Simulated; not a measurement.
**C, pressure series**

Consider C in the diamond structure (space group Fd-3m, No. 227; a = 3.5317 Å).

Cell and atoms are relaxed at each pressure.

Level of theory: LDA (PAW; 420 eV plane waves; no SOC).

```csv
case,width of the top valence band,lattice parameter a,electron mass,smallest direct gap
base,8.62 eV,3.532 Å,"1.8 mₑ along k, 0.29 mₑ across (off the special points)",5.62 eV
pressure −2 GPa,8.59 eV,3.537 Å,"1.8 mₑ along k, 0.29 mₑ across (off the special points)",5.61 eV
pressure −1 GPa,8.61 eV,3.534 Å,"1.8 mₑ along k, 0.29 mₑ across (off the special points)",5.62 eV
pressure 0.9 GPa,8.64 eV,3.529 Å,"1.8 mₑ along k, 0.29 mₑ across (off the special points)",5.63 eV
pressure 2.1 GPa,8.66 eV,3.526 Å,"1.8 mₑ along k, 0.29 mₑ across (off the special points)",5.64 eV
pressure 4.5 GPa,8.71 eV,3.521 Å,"1.6 mₑ along k, 0.29 mₑ across (off the special points)",5.65 eV
pressure 9 GPa,8.79 eV,3.510 Å,"1.6 mₑ along k, 0.29 mₑ across (off the special points)",5.68 eV
pressure 15 GPa,8.89 eV,3.496 Å,"1.7 mₑ along k, 0.29 mₑ across (off the special points)",5.71 eV
pressure 22.5 GPa,9.02 eV,3.480 Å,"1.7 mₑ along k, 0.29 mₑ across (off the special points)",5.75 eV
pressure 30 GPa,9.14 eV,3.464 Å,–,5.79 eV
```

Load acts through the strain it causes; cell and atoms are relaxed under it. Masses are band curvatures over ±0.01 Å⁻¹ around the lowest conduction-band point sampled on the path, not the exact minimum. That point jumps from 0.71 to 0.75 of the way from Γ to X between 0.9 and 4.5 GPa, so the drop in the mass along k from 1.8 to 1.6 mₑ is an effect of the sampling, not of pressure. Along k means along the line from Γ to the band edge. Stability against distortions was not tested. No other phases were tried under pressure.
